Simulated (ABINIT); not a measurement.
Input and output of a self-consistent single point for SrP2Ru2 (I4/mmm, 5 atoms in the cell) (ABINIT).

Computed with PBEsol, norm-conserving pseudopotentials (PseudoDojo nc-sr-04 PBEsol standard) (plane waves; ABINIT).

The change in words: lattice scaled by 0.98. Reference geometry:
```
Sr(PRu)2
1.0
   -2.01529     2.01529     5.69227
    2.01529    -2.01529     5.69227
    2.01529     2.01529    -5.69227
Sr P Ru
1 2 2
Cartesian
  0.00000   0.00000   0.00000
  0.00000   0.00000   7.40860
  0.00000   0.00000   3.97594
  2.01529   0.00000   2.84613
  0.00000   2.01529   2.84613
```

Reference input (self-consistent single point, DFT, PBEsol, plane waves, norm-conserving pseudopotentials (PseudoDojo nc-sr-04 PBEsol standard)): pseudos = [Sr.upf, P.upf, Ru.upf]; ecut = 42 Ha; occopt = 7; tsmear = 0.1 eV; ngkpt = 7 7 7; nshiftk = 1; shiftk = 0 0 0; potentials = PseudoDojo nc-sr-04 PBEsol standard; nband = 34; kptopt = 1; nstep = 50; tolvrs = 1e-10. This run's input differs from it in these lines:

```diff
@@ -5,5 +5,5 @@
 rprim
-        -3.8083461617    3.8083461617   10.7568313274
-         3.8083461617   -3.8083461617   10.7568313274
-         3.8083461617    3.8083461617  -10.7568313274
+        -3.7321788605    3.7321788605   10.5416954568
+         3.7321788605   -3.7321788605   10.5416954568
+         3.7321788605    3.7321788605  -10.5416954568
 natom 5
@@ -14,6 +14,6 @@
          0.0000000000    0.0000000000    0.0000000000
-         0.0000000000   -0.0000000000   14.0002311093
-         0.0000000000   -0.0000000000    7.5134315456
-         3.8083461617    0.0000000000    5.3784156637
-         0.0000000000    3.8083461617    5.3784156637
+         0.0000000000   -0.0000000000   13.7202274709
+         0.0000000000   -0.0000000000    7.3631634426
+         3.7321788605   -0.0000000000    5.2708477284
+         0.0000000000    3.7321788605    5.2708477284
 ecut 42 Ha
```

The program printed (abridged):

```
--- !BeginCycle
solver: {iscf: 7, nstep: 50, nline: 4, wfoptalg: 0, }
tolerances: {tolvrs: 1.00E-10, }
...

     iter   Etot(hartree)      deltaE(h)  residm     vres2
 ETOT  1  -249.78767022648    -2.498E+02 9.284E-02 3.680E+03
 ETOT  2  -249.05576843642     7.319E-01 5.190E-02 2.853E+04
 ETOT  3  -250.23338756129    -1.178E+00 1.017E-02 9.937E+02
 ETOT  4  -250.26330316625    -2.992E-02 1.097E-02 1.201E+01
 ETOT  5  -250.26364358748    -3.404E-04 3.079E-03 6.755E-01
   [... 3 lines left out ...]
 ETOT  9  -250.26367207599    -3.242E-09 6.932E-04 5.587E-06
 ETOT 10  -250.26367207614    -1.427E-10 7.596E-04 1.170E-08
 ETOT 11  -250.26367207614     4.547E-13 4.315E-04 2.804E-10
 ETOT 12  -250.26367207615    -1.543E-11 4.142E-04 1.557E-11
 At SCF step   12       vres2   =  1.56E-11 < tolvrs=  1.00E-10 =>converged.

 Cartesian components of stress tensor (hartree/bohr^3)
  sigma(1 1)= -2.94533419E-04  sigma(3 2)=  0.00000000E+00
  sigma(2 2)= -2.94533419E-04  sigma(3 1)=  0.00000000E+00
  sigma(3 3)= -1.40072367E-04  sigma(2 1)=  0.00000000E+00

 ----iterations are completed or convergence reached----

 reduced coordinates (array xred) for    5 atoms
       0.000000000000      0.000000000000      0.000000000000
       0.650760000001      0.650760000001      0.000000000000
       0.349239999999      0.349239999999      0.000000000000
       0.250000000000      0.750000000000      0.500000000000
       0.750000000000      0.250000000000      0.500000000000
 cartesian forces (eV/Angstrom) at end:
    1     -0.00000000000000    -0.00000000000000    -0.00000000000000
   [... lines left out ...]
 Fermi (or HOMO) energy (hartree) =   0.41343   Average Vxc (hartree)=  -0.42946
   [... lines left out ...]
total_energy        : -2.50263672076151E+02
total_energy_eV     : -6.81002084707731E+03
band_energy         : -1.91437832635538E+01
...

-Cartesian components of stress tensor (GPa)         [Pressure=  7.1507E+00 GPa]
- sigma(1 1)= -8.66547089E+00  sigma(3 2)=  0.00000000E+00
- sigma(2 2)= -8.66547089E+00  sigma(3 1)=  0.00000000E+00
- sigma(3 3)= -4.12107062E+00  sigma(2 1)=  0.00000000E+00

 Calculation completed.
```

The run converged in 12 iterations. Against the reference run the free energy goes up by 14.2 meV/atom, the pressure goes from -2.47 to 7.15 GPa and the largest force goes from 0.099 to 1.010 eV/Å.

The starting cell comes from a database of computed structures (which also holds hypothetical and non-ambient phases and stackings), without a prior relaxation at this level. For this run, on top of that: lattice scaled by 0.98. Spin polarisation is off. With a pressure of about 7 GPa the cell is away from its equilibrium volume at this level. Forces in this geometry exceed 1 eV/Å.

Cost on one core of a shared machine: roughly 8 min.
